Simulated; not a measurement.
## A computed series for ZnO: response to strain

Start from ZnO in the wurtzite structure (space group P6_3mc, No. 186; a = 3.279 Å, c = 5.294 Å). Axes: x lies along a and z along c of the hexagonal cell.

Strains are applied to the cell and any free atomic positions relax.

Level of theory: PBE, PAW, 420 eV (no spin-orbit coupling).

Candidates:
(a) uniaxial strain ε_xx = +2.40 %
(b) uniaxial strain ε_xx = +0.60 %
(c) uniaxial strain ε_xx = +1.80 %
(d) uniaxial strain ε_xx = +3.00 %
(e) uniaxial strain ε_xx = +1.20 %

Notes on the quantities. energy relative to the base: free energy F.

**Question.** Order them by energy relative to the base, highest first.

**Answer.** (d) uniaxial strain ε_xx = +3.00 % (+6.4 meV/atom), (a) uniaxial strain ε_xx = +2.40 % (+4.1 meV/atom), (c) uniaxial strain ε_xx = +1.80 % (+2.3 meV/atom), (e) uniaxial strain ε_xx = +1.20 % (+1.0 meV/atom), (b) uniaxial strain ε_xx = +0.60 % (+0.3 meV/atom)

Stability against distortions was not tested.
